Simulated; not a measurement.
System: antifluorite Na2O. Method: LC-ωPBE (PAW).

Run with plane-wave cutoff 460 eV, 8×8×8 k mesh, Fermi–Dirac smearing 0.01 eV, scalar-relativistic PAW data made under PBE.

On both sides of the equilibrium volume: at 13.490 Å³/atom the pressure is 1.55 GPa and the direct gap at Γ 8.903 eV; at 14.105 Å³/atom they are -0.89 GPa and 8.658 eV. The fitted bulk modulus is 53.5 GPa.

Task: Work out the volume deformation potential of this gap and its pressure coefficient, in two ways.

Result: a_V = dE_g/d ln V = (8.658 − 8.903)/ln(14.105/13.490) = -5.50 eV. Since dP = −B d ln V, dE_g/dP = −a_V/B = 103 meV/GPa. Straight from the pressures: (8.903 − 8.658)/(1.55 − (-0.89)) = 100 meV/GPa. At this level and over this range the gap at Γ widens under pressure.
